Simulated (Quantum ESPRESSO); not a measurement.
Output of a Quantum ESPRESSO run (abridged):

```
     G-vector sticks info
     --------------------
     sticks:   dense  smooth     PW     G-vecs:    dense   smooth      PW
     Sum         649     649    199                46739    46739    7469

     bravais-lattice index     =            4
     lattice parameter (alat)  =       6.2808  a.u.
     unit-cell volume          =     745.1219 (a.u.)^3
     number of atoms/cell      =            6
     number of atomic types    =            2
     number of electrons       =        60.00
     number of Kohn-Sham states=           36
     kinetic-energy cutoff     =      60.0000  Ry
     charge density cutoff     =     240.0000  Ry
     scf convergence threshold =      1.0E-09
     mixing beta               =       0.4000
     number of iterations used =            8  plain     mixing
     Exchange-correlation= SLA  PW   NOGX NOGC
                           (   1   4   0   0   0   0   0)

     crystal axes: (cart. coord. in units of alat)
               a(1) = (   1.000000   0.000000   0.000000 )
               a(2) = (  -0.500000   0.866025   0.000000 )
               a(3) = (   0.000000   0.000000   3.472576 )

     reciprocal axes: (cart. coord. in units 2 pi/alat)
               b(1) = (  1.000000  0.577350 -0.000000 )
               b(2) = (  0.000000  1.154701  0.000000 )
               b(3) = (  0.000000 -0.000000  0.287971 )

     ./Hf.upf
     Pseudo is Norm-conserving + core correction, Zval = 12.0
     Using radial grid of 1618 points,  8 beta functions with:

     ./S.upf
     Pseudo is Norm-conserving + core correction, Zval =  6.0
     Using radial grid of 1132 points,  6 beta functions with:

     atomic species   valence    mass     pseudopotential
     Hf               12.00   178.49000     Hf( 1.00)
     S                 6.00    32.06000     S ( 1.00)

     24 Sym. Ops., with inversion, found (12 have fractional translation)

   Cartesian axes

     site n.     atom                  positions (alat units)
         1        Hf     tau(   1) = (   0.5000000   0.2886751   3.1246586  )
         2        Hf     tau(   2) = (   0.0000000   0.5773503   0.3479174  )
         3        Hf     tau(   3) = (   0.0000000   0.5773503   1.3883706  )
         4        Hf     tau(   4) = (   0.5000000   0.2886751   2.0842054  )
         5        S      tau(   5) = (   0.0000000   0.0000000   2.6044320  )
         6        S      tau(   6) = (   0.0000000   0.0000000   0.8681440  )

     number of k points=    20  Fermi-Dirac smearing, width (Ry)=  0.0037
                       cart. coord. in units 2pi/alat
        k(    1) = (   0.0000000   0.0000000   0.0000000), wk =   0.0156250
        k(    2) = (   0.0000000   0.0000000  -0.1439853), wk =   0.0156250
        k(    3) = (   0.0000000   0.1443376   0.0000000), wk =   0.0937500
   [... 17 lines left out ...]

     Dense  grid:    46739 G-vectors     FFT dimensions: (  32,  32, 108)

     Initial potential from superposition of free atoms

     starting charge      59.9940, renormalised to      60.0000

     Self-consistent Calculation

     iteration #  1     ecut=    60.00 Ry     beta= 0.40
     Davidson diagonalization with overlap
     ethr =  1.00E-02,  avg # of iterations =  2.3

     Threshold (ethr) on eigenvalues was too large:
     Diagonalizing with lowered threshold

     Davidson diagonalization with overlap
     ethr =  3.12E-04,  avg # of iterations =  4.1

     total energy              =    -496.29031271 Ry
     estimated scf accuracy    <       0.19504248 Ry

     iteration #  2     ecut=    60.00 Ry     beta= 0.40
     Davidson diagonalization with overlap
     ethr =  3.25E-04,  avg # of iterations =  2.0

     total energy              =    -496.31144237 Ry
     estimated scf accuracy    <       0.03360712 Ry

     iteration #  3     ecut=    60.00 Ry     beta= 0.40
     Davidson diagonalization with overlap
     ethr =  5.60E-05,  avg # of iterations =  4.5

     total energy              =    -496.31435615 Ry
     estimated scf accuracy    <       0.00702444 Ry

   [... 6 blocks of this kind left out ...]

     iteration # 10     ecut=    60.00 Ry     beta= 0.40
     Davidson diagonalization with overlap
     ethr =  7.00E-10,  avg # of iterations =  4.0

     total energy              =    -496.31513632 Ry
     estimated scf accuracy    <       0.00000001 Ry

     iteration # 11     ecut=    60.00 Ry     beta= 0.40
     Davidson diagonalization with overlap
     ethr =  1.89E-11,  avg # of iterations =  5.1

     End of self-consistent calculation

          k = 0.0000 0.0000 0.0000 (  5843 PWs)   bands (ev):

   -47.2641 -47.2603 -47.2056 -47.2017 -16.3847 -16.2428 -15.8528 -15.7632
   -15.7632 -15.7520 -15.7520 -15.6953 -15.6453 -15.6453 -15.6337 -15.6337
    -0.7223  -0.5705   6.7362   7.7133  10.2529  11.2957  11.2957  11.5087
    11.5087  11.6075  13.3855  14.6539  14.7128  15.1716  15.1716  15.2704
    15.2704  15.5472  15.5472  16.6611

          k = 0.0000 0.0000-0.1440 (  5922 PWs)   bands (ev):

   -47.2623 -47.2623 -47.2036 -47.2036 -16.3238 -16.3238 -15.7640 -15.7640
   -15.7579 -15.7579 -15.7579 -15.7579 -15.6392 -15.6392 -15.6392 -15.6392
    -0.6477  -0.6477   7.1525   7.1525  11.0079  11.0079  11.3975  11.3975
    11.3975  11.3975  13.6449  13.6449  15.1037  15.1037  15.1037  15.1037
    16.2331  16.2341  16.3826  16.3826

   [... 18 blocks of this kind left out ...]

     the Fermi energy is    14.7881 ev

!    total energy              =    -496.31513633 Ry
     estimated scf accuracy    <          6.2E-10 Ry
     smearing contrib. (-TS)   =      -0.00155749 Ry
     internal energy E=F+TS    =    -496.31357884 Ry

     The total energy is F=E-TS. E is the sum of the following terms:
     one-electron contribution =     -69.30462657 Ry
     hartree contribution      =      59.54471446 Ry
     xc contribution           =    -126.27277548 Ry
     ewald contribution        =    -360.28089125 Ry

     convergence has been achieved in  11 iterations

     Forces acting on atoms (cartesian axes, Ry/au):

     atom    1 type  1   force =     0.00000000    0.00000000   -0.00684678
     atom    2 type  1   force =     0.00000000   -0.00000000    0.00684678
     atom    3 type  1   force =    -0.00000000   -0.00000000   -0.00684678
     atom    4 type  1   force =     0.00000000    0.00000000    0.00684678
     atom    5 type  2   force =    -0.00000000    0.00000000    0.00000000
     atom    6 type  2   force =     0.00000000   -0.00000000   -0.00000000

     Total force =     0.013694     Total SCF correction =     0.000163

          total   stress  (Ry/bohr**3)                   (kbar)     P=      -13.35
  -0.00011509  -0.00000000  -0.00000000          -16.93       -0.00       -0.00
  -0.00000000  -0.00011509   0.00000000           -0.00      -16.93        0.00
  -0.00000000   0.00000000  -0.00004206           -0.00        0.00       -6.19

   JOB DONE.
```

Q: What input produced this log?

A: Other spellings and defaults could give the same log, and not every line can be read from it. The input that was run (DFT, LDA (PW92), plane waves, PseudoDojo standard norm-conserving (LDA) pseudopotentials):

```fortran
&CONTROL
   calculation = 'scf'
   prefix = 'Hf2S'
   outdir = './work'
   pseudo_dir = './'
   tprnfor = .true.
   tstress = .true.
/
&SYSTEM
   ibrav = 4
   celldm(1) = 6.280800086
   celldm(3) = 3.47257599962
   nat = 6
   ntyp = 2
   ecutwfc = 60
   occupations = 'smearing'
   smearing = 'fermi-dirac'
   degauss = 0.0036749
/
&ELECTRONS
   conv_thr = 1.0d-9
   mixing_beta = 0.4
/
ATOMIC_SPECIES
Hf   178.4900  Hf.upf
S     32.0600  S.upf
ATOMIC_POSITIONS {alat}
Hf    0.500000000    0.288675135    3.124658610
Hf    0.000000000    0.577350269    0.347917389
Hf    0.000000000    0.577350269    1.388370610
Hf    0.500000000    0.288675135    2.084205389
S     0.000000000    0.000000000    2.604432000
S     0.000000000    0.000000000    0.868144000
K_POINTS {automatic}
8 8 2  0 0 0
```

The starting cell comes from a database of computed structures (which also holds hypothetical and non-ambient phases and stackings), without a prior relaxation at this level. Its lattice was rescaled by a random factor within 2.5 % of one.
